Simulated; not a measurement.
Start from TiB₂ (space group P6/mmm, No. 191).

```
CELL_PARAMETERS angstrom
      3.01728     0.00000     0.00000
     -1.50864     2.61304     0.00000
      0.00000     0.00000     3.18495
ATOMIC_POSITIONS crystal
  Ti 0.00000 0.00000 0.00000
  B  0.33333 0.66667 0.50000
  B  0.66667 0.33333 0.50000
```

Cartesian axes are those of the cell as printed.

All numbers come from PBEsol, without spin-orbit coupling, earlier PAW set.

It is then changed as follows: every lattice vector is shortened by 1.32 %, atoms relaxed at fixed cell.

Predict the stress tensor and what it implies for the stiffness.

Stress of the strained cell less that of the base (GPa, compression positive):
```
   12.3     0.0     0.0
    0.0    12.3     0.0
    0.0     0.0    10.0
```

Then B = −ΔP/(ΔV/V₀) with ΔV/V₀ = -0.0391 gives secant stiffness values (nonlinear terms included at this strain): B (at held cell shape, above the free-shape value) ≈ 295 GPa.

As a check, the harmonic strain energy −½ V₀ Δσ:ε is 12 meV/atom; the computed energy rise is 11 meV/atom.

Both cells have no gap and were solved on a Γ-centred 13×13×10 k-mesh. Stability against distortions was not tested. The final runs are not spin-polarised.
